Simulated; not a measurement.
```xyz
40
Lattice="3.8822 0.0000 0.0000 0.0000 3.8822 0.0000 0.0000 0.0000 35.6713" Properties=species:S:1:pos:R:3 pbc="T T T"
Ca     0.0000     0.0000     0.5662
O      1.9411     1.9411     0.6711
Ti     1.9411     1.9411     2.5212
O      1.9411     0.0000     2.6587
O      0.0000     1.9411     2.6587
Ca     0.0000     0.0000     4.3992
O      1.9411     1.9411     4.5793
Ti     1.9411     1.9411     6.4435
O      1.9411     0.0000     6.5788
O      0.0000     1.9411     6.5788
Ca     0.0000     0.0000     8.3138
O      1.9411     1.9411     8.4878
Ti     1.9411     1.9411    10.3415
O      1.9411     0.0000    10.4926
O      0.0000     1.9411    10.4926
Ca     0.0000     0.0000    12.3209
O      1.9411     1.9411    12.3993
Ti     1.9411     1.9411    14.1932
O      1.9411     0.0000    14.3716
O      0.0000     1.9411    14.3716
K      0.0000     0.0000    16.3631
O      1.9411     1.9411    17.0651
Ta     1.9411     1.9411    18.8678
O      1.9411     0.0000    19.3043
O      0.0000     1.9411    19.3043
K      0.0000     0.0000    21.3536
O      1.9411     1.9411    22.1141
Ta     1.9411     1.9411    23.9170
O      1.9411     0.0000    24.3534
O      0.0000     1.9411    24.3534
K      0.0000     0.0000    26.4035
O      1.9411     1.9411    27.1618
Ta     1.9411     1.9411    28.9653
O      1.9411     0.0000    29.4007
O      0.0000     1.9411    29.4007
K      0.0000     0.0000    31.4399
O      1.9411     1.9411    32.2581
Ta     1.9411     1.9411    34.0804
O      1.9411     0.0000    34.4719
O      0.0000     1.9411    34.4719
```

All values below come from PBE (plane waves to 420 eV, PAW). Scalar-relativistic, without spin–orbit coupling; the runs are not spin-polarised. Its k-point mesh 10×10×1, Fermi–Dirac width 0.05 eV.

**Question.** This cell holds two materials in layers. Name them, and give its main results.

**Answer.** A (001) superlattice of 4 unit cells of CaTiO3 and 4 of KTaO3 (both in the cubic perovskite type), in-plane lattice that of CaTiO3; the cell holds Ca4O24Ti4K4Ta4 (CaTiO3 held in this type, which need not be the stable form; untilted, as the cell's symmetry holds it, where a distortion can lie lower; ending in P4mm with a mean c/a of 1.15, so no longer cubic).
* **strain of bulk KTaO3 held on this lattice, in plane and along the normal**: -3.54 %, then +1.40 % (for the bulk alone: in this superlattice the KTaO3 layers went over to a polar, strongly elongated form, stretched far more along the normal; PBE tends to overstate such elongation)
* **band offsets**: not given, since the middle of a layer isn't like its bulk (the averaged potential bends, or planes rumple or pair)
